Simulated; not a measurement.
ZnSe: response to strain

The parent structure is ZnSe in the zinc blende structure (space group F-43m, No. 216).

```xyz
2
Lattice="0.0000 2.8665 2.8665 2.8665 0.0000 2.8665 2.8665 2.8665 0.0000" Properties=species:S:1:pos:R:3 pbc="T T T"
Zn     0.0000     0.0000     0.0000
Se     1.4332     1.4332     1.4332
```

Cartesian axes are those of the cell as printed.

Strains are applied to the cell and any free atomic positions relax.

Computed with PBE, no SOC.

Notes on the quantities. energy relative to the base: free energy F.

```tsv
variant	band gap	energy relative to the base	electron mass	shortest interatomic distance
base	1.15 eV	0 meV/atom	0.090 mₑ (at Γ)	2.482 Å
tensor shear ε_xy = +1.14 %	1.09 eV	+1.4 meV/atom	0.090 mₑ (at Γ)	2.476 Å
tensor shear ε_xy = +1.71 %	1.05 eV	+3.2 meV/atom	0.089 mₑ (at Γ)	2.473 Å
tensor shear ε_xy = +2.00 %	1.03 eV	+4.4 meV/atom	–	2.471 Å
tensor shear ε_xy = +0.86 %	1.10 eV	+0.8 meV/atom	0.090 mₑ (at Γ)	2.477 Å
tensor shear ε_xy = +0.57 %	1.12 eV	+0.4 meV/atom	0.089 mₑ (at Γ)	2.479 Å
tensor shear ε_xy = +1.43 %	1.07 eV	+2.2 meV/atom	0.090 mₑ (at Γ)	2.474 Å
tensor shear ε_xy = +0.29 %	1.14 eV	+0.1 meV/atom	0.090 mₑ (at Γ)	2.481 Å
```

Masses are band curvatures over ±0.01 Å⁻¹ around the edge. Whether these cells are dynamically stable was not tested.
